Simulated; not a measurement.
Response to strain in CsPbBr3

Take CsPbBr₃ in the cubic perovskite structure (space group Pm-3m, No. 221; a = 5.770 Å) as the base.

Strains are applied to the cell and any free atomic positions relax.

Level of theory: DFT with LDA, PAW potentials and a 420 eV plane-wave cutoff, without spin-orbit coupling.

Notes on the quantities. energy relative to the base: free energy F.

| isotropic strain (%) | energy relative to the base (meV/atom) |
|---|---|
| -3 | 27.7 |
| -2.4 | 17.3 |
| -1.8 | 9.5 |
| -1.2 | ? |
| -0.6 | 1.0 |
| 0 | 0.0 |

Problem. Fit ΔE = Aε² + Bε³ (ε in %) to the rows shown and predict the withheld row.

Solution. Least squares on the printed values gives A = 2.71 and B = -0.12 meV/atom (largest residual 0.0 meV/atom); this predicts 4.1 meV/atom, and the run gives 4.1 meV/atom, in agreement.

Whether these cells are dynamically stable was not tested. Many cubic perovskites are stable only at high temperature; tilts and polar distortions were not tested. This is not the structure that CsPbBr3 has at room temperature and ambient pressure.
